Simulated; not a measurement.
Input:

```
HfO2
1.0
    3.54864     0.00000     0.00000
    0.00000     3.54864     0.00000
    1.77432    -1.77432     2.52673
Hf O
1 2
Direct
  0.00000   0.00000   0.00000
  0.75000   0.75000   0.50000
  0.25000   0.25000   0.50000
```

No spin polarisation.

Computed with PBEsol, no spin-orbit coupling. k-mesh 11×11×11 (Γ-centred); smearing 0.05 eV (Fermi–Dirac).

**Question.** Estimate the electron mass.

**Answer.** 1.1 mₑ along k, 0.70 mₑ across (at X).

**Question.** Predict the band gap.

**Answer.** 3.68 eV.

**Question.** What space group does the calculation give?

**Answer.** I4/mmm (No. 139).

**Question.** What pressure (mean of the normal stresses, compression positive) does the calculation give?

**Answer.** 2.18 GPa.

With Hf present, leaving out spin-orbit coupling can change the band edges. The cells carry an imposed strain or load. Masses are band curvatures over ±0.01 Å⁻¹ around the edge. Along k means along the line from Γ to the band edge. No phonon test of stability was made. The cell was made from HfO₂ in the fluorite structure (space group Fm-3m, No. 225) by this change: biaxial strain −0.50 %, plane normal [001], relaxed out of plane. This is not the structure that HfO2 has at room temperature and ambient pressure.
